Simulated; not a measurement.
## GeSb4Te7, response to strain

Consider GeSb4Te7 (space group P-3m1, No. 164; a = 4.257 Å, c = 23.391 Å; relaxed here with the functional below, from a structure in a computed database whose experimental status is unchecked). Axes: x lies along a and z along c of the hexagonal cell.

Strains are applied to the cell and any free atomic positions relax; under biaxial strain the out-of-plane vector relaxes too.

Calculations: Kohn–Sham DFT with the PBE-D3(BJ) functional, run with PAW and 420 eV plane waves, spin-orbit coupling left out.

Notes on the quantities. energy relative to the base: free energy F; pressure: mean of the normal stresses, compression positive.

```json
[
 {"variant": "base", "largest internal atomic displacement": "–", "energy relative to the base": "0 meV/atom", "pressure": "0.0 GPa", "band gap": "0.08 eV"},
 {"variant": "biaxial strain −4.28 %, plane normal [001], relaxed out of plane", "largest internal atomic displacement": "–", "energy relative to the base": "–", "pressure": "2.1 GPa", "band gap": "zero"},
 {"variant": "isotropic strain +0.49 %", "largest internal atomic displacement": "?", "energy relative to the base": "?", "pressure": "?", "band gap": "?"},
 {"variant": "isotropic strain +2.18 %", "largest internal atomic displacement": "0.113 Å", "energy relative to the base": "+13 meV/atom", "pressure": "-1.83 GPa", "band gap": "0.18 eV"},
 {"variant": "tensor shear ε_xy = +0.69 %", "largest internal atomic displacement": "0.018 Å", "energy relative to the base": "+0.6 meV/atom", "pressure": "0.0 GPa", "band gap": "zero"}
]
```

Problem. Complete the table.

Solution. 
- isotropic strain +0.49 %, largest internal atomic displacement: 0.025 Å
- isotropic strain +0.49 %, energy relative to the base: +0.8 meV/atom
- isotropic strain +0.49 %, pressure: -0.57 GPa
- isotropic strain +0.49 %, band gap: 0.11 eV

The 7×7×2 k-mesh was chosen for an insulator and is coarse for the two gapless cases. With Sb and Te present, leaving out spin-orbit coupling can change the band edges. No phonon test of stability was made. All final runs are without spin polarisation. Gaps under 0.05 eV, about the width of the smearing, are given as zero. The D3 term's C6 switches between coordination references near this geometry, which can add small steps to energies. A zero or small gap of GeSb4Te7 can be the functional's error rather than a property of the material.
